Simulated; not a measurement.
Start of a relaxation of ZnO-ML on ZnO-ML (facing O atop Zn and Zn atop O, held by symmetry; ZnO-ML a predicted or substrate-bound sheet, here free):

```yaml
crystal:
  lattice:
    - [3.27111, 0.00000, 0.00000]
    - [-1.63556, 2.83287, 0.00000]
    - [0.00000, 0.00000, 21.35000]
  atoms:
    - { symbol: Zn, position: [0.33333, 0.66667, 0.42155] }
    - { symbol: O, position: [0.66667, 0.33333, 0.42155] }
    - { symbol: Zn, position: [0.66667, 0.33333, 0.57845] }
    - { symbol: O, position: [0.33333, 0.66667, 0.57845] }
```

All values below come from PBE (plane waves to 420 eV, PAW). Spin–orbit coupling is left out. Its k-point mesh 12×12×1, Fermi–Dirac width 0.01 eV. A dipole correction is on.

Without a dispersion term the force test is met over a range of spacings. Held fixed: the whole cell; free forces relaxed under 0.012 eV/Å.

### Question
What does it relax into, and how much energy is released?

### Answer
The energy falls by 0.147 eV, and the end has space group P-3m1, which the start had and the run cannot lower; the largest move of an atom within the cell is 0.467 Å (Zn1).

```yaml
crystal:
  lattice:
    - [3.27111, 0.00000, 0.00000]
    - [-1.63556, 2.83287, 0.00000]
    - [0.00000, 0.00000, 21.35000]
  atoms:
    - { symbol: Zn, position: [0.33333, 0.66667, 0.44340] }
    - { symbol: O, position: [0.66667, 0.33333, 0.44049] }
    - { symbol: Zn, position: [0.66667, 0.33333, 0.55660] }
    - { symbol: O, position: [0.33333, 0.66667, 0.55951] }
```
